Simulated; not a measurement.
# MgSe, response to strain

Take MgSe in the rock salt structure (space group Fm-3m, No. 225; a = 5.508 Å) as the base.

Strains are applied to the cell and any free atomic positions relax.

Method: PBE (plane waves to 420 eV, PAW, no spin-orbit coupling).

| isotropic strain (%) | pressure (GPa) |
|---|---|
| -3 | 6.7 |
| -2 | 4.2 |
| -1.5 | 3.0 |
| -1 | 2.0 |
| -0.5 | 0.9 |
| 0 | 0.0 |
| 1 | ? |
| 1.5 | -2.5 |
| 2 | -3.2 |

Task: Fit P = P₀ − Bδ + Cδ² with δ = (1 + ε)³ − 1 to the rows shown and predict the withheld row.

Result: Least squares on the printed values gives P₀ = 0.0 GPa, B = 62.0 GPa, C = 171 GPa (largest residual 0.1 GPa); this predicts -1.8 GPa, and the run gives -1.7 GPa, in agreement.

Stability against distortions was not tested.

The program is an electronic-structure code.
